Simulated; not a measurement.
SbSI (a hypothetical, looser packing of its chains, not the measured phase; within 0.1 Å of Pnma, No. 62, 12 atoms in the cell; start mp-973217), treated with PBE0 (PAW).

Settings: plane-wave cutoff 500 eV, 4×6×2 k mesh (along the axes of the cell as run), gaussian smearing 0.02 eV, scalar-relativistic PAW data made under PBE.

Cell (relaxed with PBEsol):

```cif
data_I4S4Sb4
_chemical_formula_sum 'Sb4 S4 I4'
_space_group_name_H-M_alt 'P 1'
_space_group_IT_number 1
_cell_length_a 9.42692
_cell_length_b 4.04740
_cell_length_c 10.15548
_cell_angle_alpha 90.000
_cell_angle_beta 90.158
_cell_angle_gamma 90.000
loop_
_space_group_symop_operation_xyz
  'x, y, z'
loop_
_atom_site_label
_atom_site_type_symbol
_atom_site_fract_x
_atom_site_fract_y
_atom_site_fract_z
_atom_site_occupancy
Sb1 Sb 0.07947 0.75000 0.86194 1
Sb2 Sb 0.92053 0.25000 0.13806 1
Sb3 Sb 0.42053 0.75000 0.36144 1
Sb4 Sb 0.57947 0.25000 0.63856 1
S1 S 0.84586 0.75000 0.97934 1
S2 S 0.15414 0.25000 0.02066 1
S3 S 0.65401 0.75000 0.48020 1
S4 S 0.34599 0.25000 0.51980 1
I1 I 0.06006 0.75000 0.33057 1
I2 I 0.93994 0.25000 0.66943 1
I3 I 0.43943 0.75000 0.83034 1
I4 I 0.56057 0.25000 0.16966 1
```

### Question
Predict the band gap.

### Answer

band gap: 2.67 eV (on the SCF k mesh)

Note: cell and atoms aren't relaxed at this level (pressure 0.7 GPa).

Spin–orbit coupling is not included.

Static lattice: no zero-point or thermal effects.

A start named mp-… is a Materials Project structure, which need not be a measured phase.
